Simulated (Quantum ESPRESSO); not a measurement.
Input and output of a relaxation of the atoms for Ti (P-1, 2 atoms in the cell) (Quantum ESPRESSO).

Method of the run: LDA (PZ), GBRV 1.5 ultrasoft (LDA) pseudopotentials (plane waves; Quantum ESPRESSO).

The input file:

```fortran
&CONTROL
  calculation = 'relax'
  prefix = 'Ti'
  outdir = './work'
  pseudo_dir = './'
  verbosity = 'high'
  forc_conv_thr = 1.9e-04
/
&SYSTEM
  ibrav = 0
  nat = 2
  ntyp = 1
  ecutwfc = 50
  ecutrho = 400
  occupations = 'smearing'
  smearing = 'cold'
  degauss = 0.0147
/
&ELECTRONS
  conv_thr = 1.0d-9
  mixing_beta = 0.7
/
&IONS
/
ATOMIC_SPECIES
Ti    47.8670  ti_lda_v1.4.uspp.F.UPF
ATOMIC_POSITIONS {alat}
Ti   -0.015823500    0.562079119    0.395024727
Ti    0.515823500    0.303946367    1.185795035
K_POINTS {automatic}
9 9 5  0 0 0
CELL_PARAMETERS {angstrom}
   2.935730000     0.000000000     0.000000000
  -1.467865000     2.542417000     0.000000000
   0.000000000     0.000000000     4.640860000
```

Log, with long lists cut:

```
     Self-consistent Calculation

     iteration #  1     ecut=    50.00 Ry     beta= 0.70

---- Real-time Memory Report at c_bands before calling an iterative solver
           143 MiB given to the printing process from OS
            91 MiB allocation reported by mallinfo(arena+hblkhd)
------------------

     negative rho (up, down):  2.102E-03 0.000E+00

     total energy              =    -237.99348698 Ry
     estimated scf accuracy    <       1.23339718 Ry

     iteration #  2     ecut=    50.00 Ry     beta= 0.70

---- Real-time Memory Report at c_bands before calling an iterative solver
   [... lines left out ...]
           221 MiB given to the printing process from OS
           104 MiB allocation reported by mallinfo(arena+hblkhd)
------------------

     negative rho (up, down):  8.068E-04 0.000E+00

     total energy              =    -238.47405439 Ry
     estimated scf accuracy    <          2.7E-09 Ry

     iteration # 11     ecut=    50.00 Ry     beta= 0.70

---- Real-time Memory Report at c_bands before calling an iterative solver
           221 MiB given to the printing process from OS
           104 MiB allocation reported by mallinfo(arena+hblkhd)
------------------

     negative rho (up, down):  8.068E-04 0.000E+00
     End of self-consistent calculation

   [... lines left out, up to the end of a later relaxation step ...]
     the Fermi energy is    13.1166 ev

!    total energy              =    -238.47487958 Ry
     estimated scf accuracy    <          7.6E-12 Ry
     smearing contrib. (-TS)   =       0.00018639 Ry
     internal energy E=F+TS    =    -238.47506597 Ry

     convergence has been achieved in   8 iterations

     negative rho (up, down):  7.729E-04 0.000E+00

     Forces acting on atoms (cartesian axes, Ry/au):

     atom    1 type  1   force =     0.00065716    0.00073647   -0.00002296
     atom    2 type  1   force =    -0.00065716   -0.00073647    0.00002296

     Total force =     0.001396     Total SCF correction =     0.000017
     Energy error            =      1.6E-04 Ry
     Gradient error          =      7.4E-04 Ry/Bohr

     number of scf cycles    =   7
   [... lines left out ...]
     the Fermi energy is    13.1169 ev
!    total energy              =    -238.47489717 Ry
     Total force =     0.000126     Total SCF correction =     0.000008
     bfgs converged in   8 scf cycles and   7 bfgs steps
   [... lines left out ...]
     (criteria: energy <  1.0E-04 Ry, force <  1.9E-04 Ry/Bohr)

     End of BFGS Geometry Optimization

     Final energy             =    -238.4748971725 Ry

     File ./work/Ti.bfgs deleted, as requested
Begin final coordinates

ATOMIC_POSITIONS (alat)
Ti               0.0001822165        0.5771747558        0.3952804581
Ti               0.4998177835        0.2888507302        1.1855393039
End final coordinates

   JOB DONE.
```

The run converged. 

Summary of the result:
- Free energy E − TS = -3244.6163 eV
- Fermi level (on the code's own zero) = 13.12 eV
- Largest force (vector length) = 0.002 eV/Å
- Relaxation steps = 7

The starting cell comes from a database of computed structures (which also holds hypothetical and non-ambient phases and stackings), without a prior relaxation at this level. Its atoms were displaced at random from the sites of space group no. 194. For this run, on top of that: atoms moved at random. Spin polarisation is off.

Cost on one core of a shared machine: roughly 10 min.
